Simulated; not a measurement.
Start of a relaxation of (Hf,Ta)O(O,N) alloy cell HfTa7N7O9 (polar orthorhombic (Pca2_1) start), prepared with a machine-learned potential:

```
CELL_PARAMETERS angstrom
      5.20151     4.95249     5.04156
     -5.19326     4.92730    -5.02506
     -5.18472     4.94388     5.03270
ATOMIC_POSITIONS crystal
  Ta 0.15826 0.52024 0.60710
  Ta 0.16051 0.01962 0.10565
  Ta 0.65187 0.51381 0.11667
  Ta 0.65777 0.01225 0.61005
  Ta 0.84737 0.49020 0.38386
  Hf 0.84603 0.99779 0.88758
  Ta 0.34286 0.48064 0.89071
  Ta 0.34324 0.98149 0.38805
  Ta 0.36889 0.26686 0.64306
  Ta 0.38255 0.77093 0.13342
  Ta 0.87486 0.26922 0.14275
  Ta 0.87691 0.76937 0.63382
  Ta 0.61976 0.73054 0.35797
  Hf 0.63131 0.24376 0.85875
  Ta 0.12923 0.73407 0.85668
  Ta 0.11959 0.23005 0.36002
  O  0.21703 0.34306 0.50021
  O  0.22093 0.84742 0.99413
  O  0.72446 0.35239 0.00659
  O  0.71668 0.84350 0.49915
  O  0.78039 0.53765 0.61379
  O  0.77977 0.03454 0.12849
  O  0.27927 0.53436 0.12116
  O  0.27918 0.03094 0.62538
  O  0.10220 0.09914 0.87110
  O  0.09476 0.59944 0.37029
  O  0.59182 0.09646 0.37655
  O  0.59644 0.59645 0.87330
  O  0.90688 0.78391 0.24434
  O  0.90899 0.28878 0.74543
  O  0.40273 0.78102 0.74392
  O  0.40515 0.28214 0.25070
  N  0.59588 0.48015 0.38832
  N  0.59200 0.98000 0.87515
  N  0.09742 0.48401 0.88745
  N  0.09595 0.98203 0.38335
  N  0.40111 0.27251 0.85981
  N  0.40339 0.76926 0.36140
  N  0.90040 0.27204 0.36525
  O  0.90397 0.76554 0.85950
  O  0.61815 0.23519 0.60760
  N  0.61515 0.72858 0.11679
  N  0.11833 0.23376 0.11562
  N  0.11692 0.73410 0.61339
  N  0.37838 0.51915 0.63305
  N  0.37803 0.01549 0.13760
  N  0.88496 0.52867 0.13200
  N  0.88227 0.01349 0.62708
```

These are PBE (plane waves to 420 eV, PAW) values and carry that method's errors. Spin–orbit coupling is left out; the runs are not spin-polarised. Its k-point mesh 3×3×3, Fermi–Dirac width 0.01 eV.

Held fixed: nothing of the cell; free forces relaxed under 0.03 eV/Å.

**Question.** What does it relax into, and how much energy is released?

**Answer.** The energy falls by 0.164 eV, and the end has space group P1.

```
CELL_PARAMETERS angstrom
      5.17974     4.94375     5.05765
     -5.17127     4.90954    -5.03245
     -5.16413     4.93489     5.05017
ATOMIC_POSITIONS crystal
  Ta 0.15757 0.51970 0.60959
  Ta 0.15800 0.01916 0.10672
  Ta 0.64989 0.51189 0.11965
  Ta 0.65934 0.01204 0.60987
  Ta 0.85067 0.48948 0.38208
  Hf 0.84366 0.99283 0.88777
  Ta 0.34475 0.48154 0.88992
  Ta 0.34442 0.98070 0.38793
  Ta 0.36860 0.26517 0.64437
  Ta 0.38342 0.77100 0.13320
  Ta 0.87591 0.26938 0.14132
  Ta 0.87978 0.76805 0.63243
  Ta 0.61959 0.72848 0.36030
  Hf 0.62720 0.24028 0.86252
  Ta 0.13070 0.73468 0.85736
  Ta 0.11951 0.23070 0.36171
  O  0.21623 0.34339 0.50286
  O  0.21905 0.84892 0.99638
  O  0.72206 0.35118 0.01034
  O  0.71357 0.84478 0.50155
  O  0.78321 0.54235 0.60723
  O  0.77923 0.03758 0.12542
  O  0.28228 0.53377 0.11887
  O  0.28031 0.02895 0.62499
  O  0.10186 0.09544 0.87269
  O  0.09783 0.59998 0.36697
  O  0.59400 0.09776 0.37592
  O  0.59922 0.59614 0.87116
  O  0.90258 0.78630 0.24534
  O  0.90797 0.29117 0.74294
  O  0.40016 0.78067 0.74719
  O  0.40190 0.28072 0.25353
  N  0.59594 0.47729 0.38541
  N  0.59004 0.97767 0.87418
  N  0.09813 0.48345 0.88238
  N  0.09589 0.98165 0.37991
  N  0.40139 0.27443 0.85978
  N  0.40446 0.77260 0.36356
  N  0.90076 0.27278 0.36772
  O  0.90352 0.76535 0.86199
  O  0.61674 0.23488 0.60803
  N  0.61058 0.72698 0.11921
  N  0.11444 0.23342 0.11556
  N  0.11126 0.73178 0.61487
  N  0.38414 0.52188 0.63115
  N  0.37992 0.01728 0.13606
  N  0.89100 0.53244 0.12930
  N  0.88731 0.01793 0.62474
```
